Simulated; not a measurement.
Defect: Ta vacancy in epsilon TaN, neutral cell. Computed with PBE, PAW (plane waves to 420 eV).

Cell of 72 host sites held at the relaxed PBE lattice; a 2×2×3 k-point mesh shifted by half a step along c; Fermi-Dirac width 0.10 eV, spin-restricted; finite-size errors left in. No zero-point or tunnelling terms. Spin-orbit coupling is left out. Forms of the defect that were not tried may lie lower.

Barriers: single points on a 4×4×4 k-point mesh shifted by half a step along c at the bands' geometries (they differ from the bands' own by up to 0.07 eV, and are uncertain by about as much).

Relaxed starting cell (atoms counted from 1):

```xyz
71
Lattice="10.4545 0.0000 0.0000 -5.2273 9.0539 0.0000 0.0000 0.0000 8.7642" Properties=species:S:1:pos:R:3 pbc="T T T"
Ta     0.0486    -0.0040    -0.0122
Ta     0.0486    -0.0039     2.9221
Ta     0.0224    -0.0060     5.8371
Ta    -2.5967     4.5285    -0.0031
Ta    -2.5967     4.5286     2.9131
Ta    -2.5967     4.5286     5.8371
Ta     5.2332     0.0317    -0.0121
Ta     5.2333     0.0317     2.9221
Ta     5.2481     0.0101     5.8371
Ta     2.6100     4.5040    -0.0122
Ta     2.6100     4.5039     2.9221
Ta     2.6213     4.5277     5.8371
Ta     2.6306     1.5106     4.3044
Ta     2.6306     1.5106     7.3698
Ta     0.0103     6.0489     1.4550
Ta     0.0103     6.0520     4.3738
Ta     0.0103     6.0521     7.3004
Ta     7.8711     1.5107     1.4550
Ta     7.8739     1.5091     4.3738
Ta     7.8738     1.5091     7.3004
Ta     5.2378     6.0261     1.4550
Ta     5.2350     6.0245     4.3738
Ta     5.2350     6.0244     7.3004
Ta     0.0964     3.0160     1.4550
Ta     0.0154     3.0369     4.3803
Ta     0.0154     3.0369     7.2939
Ta    -2.6332     7.6171     1.4550
Ta    -2.6109     7.5365     4.3803
Ta    -2.6109     7.5365     7.2939
Ta     5.2015     2.9526     1.4550
Ta     5.2601     3.0123     4.3803
Ta     5.2600     3.0122     7.2939
Ta     2.6306     7.5465     1.4550
Ta     2.6306     7.5465     4.3756
Ta     2.6306     7.5465     7.2986
N      2.0678    -0.0494    -0.0548
N      2.0678    -0.0494     2.9647
N      2.0636     0.0056     5.8372
N     -0.5509     4.5407    -0.0014
N     -0.5509     4.5406     2.9114
N     -0.5516     4.5508     5.8371
N      7.2931     0.0040    -0.0090
N      7.2931     0.0040     2.9190
N      7.3001     0.0026     5.8370
N      4.6670     4.5068     0.0042
N      4.6670     4.5069     2.9058
N      4.6703     4.5255     5.8371
N      1.5611     2.7780    -0.0548
N      1.5610     2.7780     2.9647
N      1.6107     2.7541     5.8371
N     -1.0200     7.3028     0.0041
N     -1.0200     7.3028     2.9058
N     -1.0055     7.2906     5.8371
N      6.8454     2.7508    -0.0014
N      6.8455     2.7508     2.9113
N      6.8546     2.7463     5.8371
N      4.2219     7.2800    -0.0090
N      4.2219     7.2800     2.9189
N      4.2171     7.2746     5.8371
N     -0.9824     1.7760     0.0041
N     -0.9824     1.7760     2.9058
N     -1.0003     1.7695     5.8371
N     -3.6300     6.2942    -0.0014
N     -3.6301     6.2942     2.9113
N     -3.6385     6.2885     5.8372
N      4.2630     1.8031    -0.0547
N      4.2631     1.8031     2.9648
N      4.2175     1.7720     5.8370
N      1.6041     6.3017    -0.0090
N      1.6041     6.3017     2.9190
N      1.6019     6.3085     5.8371
```

End state 1 differs by these moves (Å; atoms that move under 0.08 Å are left out):

| atom | element | Δx | Δy | Δz |
|---|---|---|---|---|
| 13 | Ta | 0.00 | 0.00 | -2.78 |
| 14 | Ta | 0.00 | 0.00 | -0.14 |
| 24 | Ta | -0.08 | 0.02 | 0.00 |
| 25 | Ta | 0.08 | -0.02 | 0.00 |
| 27 | Ta | 0.02 | -0.08 | 0.00 |
| 28 | Ta | -0.02 | 0.08 | 0.00 |
| 30 | Ta | 0.06 | 0.06 | 0.00 |
| 31 | Ta | -0.06 | -0.06 | 0.00 |
| 37 | N | 0.00 | 0.00 | -0.10 |
| 49 | N | 0.00 | 0.00 | -0.10 |
| 67 | N | 0.00 | 0.00 | -0.10 |

### Question
What forward and backward barriers to end state 1 does PBE, PAW give?

### Answer
forward 4.13 eV, backward 4.13 eV; at the saddle point atom 13 has neighbours 3 N at 1.91 Å. The saddle point's order was not checked, and it lies on a symmetry element of the cell, where a band can be held.
